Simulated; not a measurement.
**AgCl, response to strain**

Base system: AgCl in the rock salt structure (space group Fm-3m, No. 225).

```yaml
crystal:
  lattice:
    - [0.00000, 2.80575, 2.80575]
    - [2.80575, 0.00000, 2.80575]
    - [2.80575, 2.80575, 0.00000]
  atoms:
    - { symbol: Ag, position: [0.00000, 0.00000, 0.00000] }
    - { symbol: Cl, position: [0.50000, 0.50000, 0.50000] }
```

Strains are applied to the cell and any free atomic positions relax.

Method: PBE, PAW, 420 eV (spin-orbit coupling left out).

Notes on the quantities. energy relative to the base: free energy F.

```csv
case,band gap,energy relative to the base,electron mass,pressure,volume per atom
base,0.92 eV,0 meV/atom,0.27 mₑ (at Γ),0.00 GPa,22.09 Å³
isotropic strain −3.00 %,0.90 eV,+27 meV/atom,0.26 mₑ (at Γ),4.87 GPa,20.16 Å³
isotropic strain −2.50 %,0.91 eV,+18 meV/atom,0.27 mₑ (at Γ),3.89 GPa,20.47 Å³
isotropic strain −1.50 %,0.91 eV,+6.3 meV/atom,0.27 mₑ (at Γ),2.14 GPa,21.11 Å³
isotropic strain −1.00 %,0.91 eV,+2.7 meV/atom,0.27 mₑ (at Γ),1.37 GPa,21.43 Å³
isotropic strain −0.50 %,0.92 eV,+0.7 meV/atom,0.27 mₑ (at Γ),0.66 GPa,21.76 Å³
isotropic strain +0.50 %,0.93 eV,+0.6 meV/atom,0.27 mₑ (at Γ),-0.60 GPa,22.42 Å³
isotropic strain +1.00 %,0.94 eV,+2.5 meV/atom,0.27 mₑ (at Γ),-1.16 GPa,22.76 Å³
isotropic strain +1.50 %,0.94 eV,+5.5 meV/atom,0.27 mₑ (at Γ),-1.66 GPa,23.10 Å³
isotropic strain +2.50 %,0.96 eV,+15 meV/atom,0.27 mₑ (at Γ),-2.55 GPa,23.79 Å³
```

Masses are band curvatures over ±0.01 Å⁻¹ around the edge. Whether these cells are dynamically stable was not tested.
